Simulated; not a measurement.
Input and output of a self-consistent single point for the (001) slab of Pd (cut from a parent of space group no. 194; 4 atoms in the cell) (unnamed code).

Method of the run: LDA (PW92), default PAW files made with PBE (plane waves; the unnamed code).

```xyz
4
Lattice="2.7753 0.0000 0.0000 -1.3877 2.4035 0.0000 0.0000 0.0000 20.9225" Properties=species:S:1:pos:R:3 pbc="T T T"
Pd     1.3877     0.8012     9.3075
Pd     0.0000     1.6023     7.0000
Pd     1.3877     0.8012    13.9225
Pd     0.0000     1.6023    11.6150
```

Reference input (self-consistent single point, DFT, LDA (PW92), plane waves, default PAW files made with PBE): basis.ecutwfc = 30.9 Ry; kpoints.mp_grid.grid = 12 12 1; hamiltonian.xc = lda; hamiltonian.pseudopotentials = {kind: paw} (the program's default PAW files); magnetization.spin_polarized = true; scf.occupations.method = fermi_dirac; scf.occupations.width = 0.0073 Ry. This run's input differs from it in these lines:

Unnamed-code input:
```diff
@@ -13,3 +13,3 @@
 kpoints:
-  mp_grid: { grid: [12, 12, 1] }
+  mp_grid: { grid: [30, 30, 1] }
 hamiltonian:
```

Output (repeated stretches shortened):

```
SCF iter   1: F=—  HF=-27381.948122 eV  |F-HF|=—  |Δ(HF+E_count)|=         —  Δρ=5.98e-2 (↑5.98e-2 ↓5.98e-2)  dr2=2.44e1  dr2_m=0.00e0  M=0.000 μB ∫|m|=0.000 μB  β_m=0.30  ethr=3.10e-3  ⟨swp⟩=7.5  Hψ=16597  notcnv=0  defer=2
all-band conjugate gradients solve this SCF's bands
preconditioner: auto → LDOS
spin=Collinear: LDOS preconditioning applied to the charge; magnetization (m = ρ↑ − ρ↓) channel mixes plain (no charge-response kernel on spin).
   [... lines left out ...]
SCF iter  17: F=—  HF=-27376.594153 eV  |F-HF|=—  |Δ(HF+E_count)|=   1.78e-8  Δρ=3.69e-6 (↑3.69e-6 ↓3.69e-6)  dr2=4.20e-7  dr2_m=0.00e0  M=0.000 μB ∫|m|=0.000 μB  β_m=0.52  ethr=1.32e-9  ⟨swp⟩=2.0  Hψ=5520  notcnv=0  defer=123
SCF iter  18: F=-27376.594153 eV  HF=-27376.594153 eV  |F-HF|=1.09e-8  |Δ(HF+E_count)|=   2.99e-8  Δρ=8.61e-7 (↑8.61e-7 ↓8.61e-7)  dr2=1.40e-8  dr2_m=0.00e0  M=0.000 μB ∫|m|=0.000 μB  ethr=1.39e-10  ⟨swp⟩=10.2  Hψ=17426  notcnv=0
SCF 1 converged in 18 iterations: F = -27376.594153 eV  dr2 = 1.40e-8
this state was not tested for a lower state beside it, because too few of the mixer's solves of this state at the end of the SCF gave a reading for the test …
Magnetization: 0.0000 μB (36.0000 up, 36.0000 down)
Absolute magnetization: 0.0000 μB (∫|ρ↑−ρ↓|)
Spin contamination: 0.0000 ħ² per cell (⟨S²⟩ above its minimum at these occupations)
Per-site moments (μB): [0.0, 0.0, 0.0, 0.0]
Free energy (F): -27376.594153 eV
Internal energy: -27376.313947 eV  (E = F + TS)
E sigma→0 (E₀):  -27376.454050 eV
Entropy (-TS):   -0.280205 eV (-70.051 meV/atom)
Fermi energy:    4.945916 eV
   [... lines left out ...]
  atom   4  Pd     0.00000000     0.00000000    -0.05048263
--- Stress (GPa, compression-positive) ---
       -8.499762       0.000000       0.000000
        0.000000      -8.499762       0.000000
        0.000000       0.000000      -5.035178
  P = ⅓ Tr σ = -7.3449 GPa (-73.449 kbar)
  The stress holds the Pulay correction. Without it, at fixed plane waves, as pw.x and ABINIT print it: P = -7.3570 GPa
```

The run converged in 18 iterations. 

The starting cell comes from a database of computed structures (which also holds hypothetical and non-ambient phases and stackings), without a prior relaxation at this level. Here it is a hypothetical hcp stacking of Pd, which is fcc in nature. The slab is cut from that crystal, and its faces are unrelaxed. Its lattice was rescaled by up to half a per cent.

These are the values that this program gave, and no reference: the run started without moments and stayed unpolarised throughout, so it doesn't show whether a magnetic state lies lower.

Cost on one core of a shared machine: roughly 60 s.
